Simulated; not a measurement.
PBE against r2SCAN: TiC, tensor shear ε_xz = −1.91 %

The parent structure is TiC in the rock salt structure (space group Fm-3m, No. 225; a = 4.3327 Å; relaxed with 0.1 eV smearing). Axes: x, y, z lie along the cube axes.

(Cell as relaxed with PBE.)

Levels (PAW, earlier PAW set): PBE (420 eV, no spin-orbit coupling); r2SCAN (500 eV, without spin-orbit coupling).

Each level relaxes its own structure.

```csv
base,PBE,r2SCAN
volume per atom,10.17 Å³,10.14 Å³
lattice parameter a,8.188 bohr,8.180 bohr
band gap,zero,zero
```

Perturbation: tensor shear ε_xz = −1.91 % (engineering shear γ = -0.0382); the atoms relax in the strained cell.

```json
[
 {"quantity": "energy relative to the base (free energy F)", "PBE": "+7.8 meV/atom", "r2SCAN": "+8.7 meV/atom"},
 {"quantity": "band gap", "PBE": "zero", "r2SCAN": "zero"},
 {"quantity": "pressure (mean of the normal stresses, compression positive)", "PBE": "0.1 GPa", "r2SCAN": "0.1 GPa"}
]
```

PBE's energy relative to the base lies 0.8 meV/atom below r2SCAN's; the two agree on the band gap and pressure. Neither level is exact; r2SCAN is the comparison here, not a measurement.

Stability against distortions was not tested. The final runs are not spin-polarised.
